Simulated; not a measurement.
zinc blende BeTe, (001) cell, strained to GaP (held in plane at the lattice of GaP): strain -2.77 and -2.77 % in plane, +2.04 % along the normal after relaxing.

```yaml
crystal:
  lattice:
    - [3.89389, 0.00000, 0.00000]
    - [0.00000, 3.89389, 0.00000]
    - [0.00000, 0.00000, 5.77954]
  atoms:
    - { symbol: Be, position: [0.00000, 0.00000, 0.00000] }
    - { symbol: Te, position: [0.50000, 0.00000, 0.25000] }
    - { symbol: Be, position: [0.50000, 0.50000, 0.50000] }
    - { symbol: Te, position: [0.00000, 0.50000, 0.75000] }
```

Values marked by level come from PBE (plane waves to 420 eV, PAW); HSE06 (plane waves to 420 eV, PAW). Geometries and values that name no level are of the first. No spin–orbit coupling; with elements this heavy it can move edges by tenths of an eV. Its k-point mesh 8×8×6, Fermi–Dirac width 0.01 eV. HSE06 ran on meshes of its own (5×5×4); its edges and gaps are taken over the mesh and over extra points off it, mostly where PBE has its edges.

All levels ran on one geometry.

```csv
level,mesh,gap (eV),valence edge over the mean potential (eV),conduction edge (eV)
PBE,8×8×6,1.74,1.28,3.02
HSE06,5×5×4,2.40,0.84,3.24
```
